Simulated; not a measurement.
A calculation on rutile RuO2 returned lattice constant a 4.579 Å, lattice parameter c 3.152 Å, equilibrium volume per atom 11.02 Å³/atom, bulk modulus 230 GPa, cohesive energy 5.05 eV/atom.

For reference: lattice constant a 4.497 Å (measured, room temperature, no zero-point or thermal correction; as tabulated in Hiroi (2015), arXiv:1503.02262); lattice parameter c 3.105 Å (measured, room temperature, not corrected to a static lattice; as tabulated in Hiroi (2015), arXiv:1503.02262); bulk modulus 270 GPa (measured, room temperature, no zero-point or thermal correction; as tabulated in LI and ZENG (2008), arXiv:0807.3251).

Question: Which level of theory produced these numbers?
(A) LDA
(B) r²SCAN
(C) r²SCAN-D4
(D) BLYP

Answer: D, BLYP

The others give: r²SCAN 4.480 Å, 3.107 Å, 10.39 Å³/atom, 280 GPa, 5.18 eV/atom; LDA 4.427 Å, 3.073 Å, 10.04 Å³/atom, 301 GPa, 6.86 eV/atom; r²SCAN-D4 4.470 Å, 3.104 Å, 10.34 Å³/atom, 284 GPa, 5.27 eV/atom.

Unless a cell is named, each level is at its own relaxed cell.

The crystal itself was run without spin with r²SCAN, LDA, r²SCAN-D4, BLYP; a magnetic state was not tried in these runs.

The program's density-functional and Hartree–Fock values are scalar-relativistic unless marked +SOC, with PAW data made under PBE.
